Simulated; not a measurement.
The reference is KZnF₃ in the cubic perovskite structure (space group Pm-3m, No. 221).

```
KZnF3
1.0
    4.12746     0.00000     0.00000
    0.00000     4.12746     0.00000
    0.00000     0.00000     4.12746
K Zn F
1 1 3
Direct
  0.00000   0.00000   0.00000
  0.50000   0.50000   0.50000
  0.50000   0.00000   0.50000
  0.00000   0.50000   0.50000
  0.50000   0.50000   0.00000
```

Cartesian axes are those of the cell as printed.

Level of theory: PBE, PAW, cutoff 420 eV, no SOC.

Strains are applied to the cell and any free atomic positions relax; under biaxial strain the out-of-plane vector relaxes too.

One change was made to it. Results:

The band gap shrinks by 0.16 eV (3.71 eV → 3.55 eV); the energy increases by 5.8 meV/atom; the pressure (mean of the normal stresses, compression positive) drops by 1.76 GPa (0.01 GPa → -1.75 GPa).

Q: What was done to the base?
(A) biaxial strain +0.60 %, plane normal [001], relaxed out of plane
(B) biaxial strain +3.00 %, plane normal [001], relaxed out of plane
(C) biaxial strain +2.40 %, plane normal [001], relaxed out of plane

A: C, biaxial strain +2.40 %, plane normal [001], relaxed out of plane. For comparison, the energy relative to the base in the other runs: biaxial strain +0.60 %, plane normal [001], relaxed out of plane gives +0.4 meV/atom; biaxial strain +3.00 %, plane normal [001], relaxed out of plane gives +8.9 meV/atom.

Gaps are read on the SCF mesh and a high-symmetry path. No phonon test of stability was made. Many cubic perovskites are stable only at high temperature; tilts and polar distortions were not tested.
